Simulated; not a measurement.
The reference is PbTiO3 (space group P4mm, No. 99; a = 3.860 Å, c = 4.260 Å).

One thing is altered: a hydrostatic pressure of 60 GPa.

Levels (PAW): PBEsol (420 eV, no spin-orbit coupling); r2SCAN (500 eV, no spin-orbit coupling); HSE06 (420 eV, spin-orbit coupling left out).

One geometry, relaxed with PBEsol, under each level:

| level | band gap | lowest conduction level above the VBM at special points | pressure |
|---|---|---|---|
| PBEsol | 1.05 eV | Z 1.05 eV; Γ 1.08 eV; X 1.22 eV; R 3.46 eV | 59.99 GPa |
| r2SCAN | 1.40 eV | Z 1.40 eV; Γ 1.42 eV; X 1.55 eV; R 3.76 eV | 65.84 GPa |
| HSE06 | (withheld) | (withheld) | – |

Question: Give the withheld HSE06 results.

Answer: 
- HSE06, band gap: 2.16 eV
- HSE06, lowest conduction level above the VBM at special points: Z 2.16 eV; Γ 2.18 eV; X 2.31 eV

Single points use the geometry relaxed with PBEsol. Their cutoffs differ, which shifts pressures a little. The hybrid gap comes from the SCF mesh plus the semilocal run's edge points and a few special points and is an upper bound. Spin-orbit coupling, missing from the scalar runs, can matter with Pb. Load acts through the strain it causes; cell and atoms are relaxed under it. Whether these cells are dynamically stable was not tested. Competing high-pressure phases were not computed. All final runs are without spin polarisation.
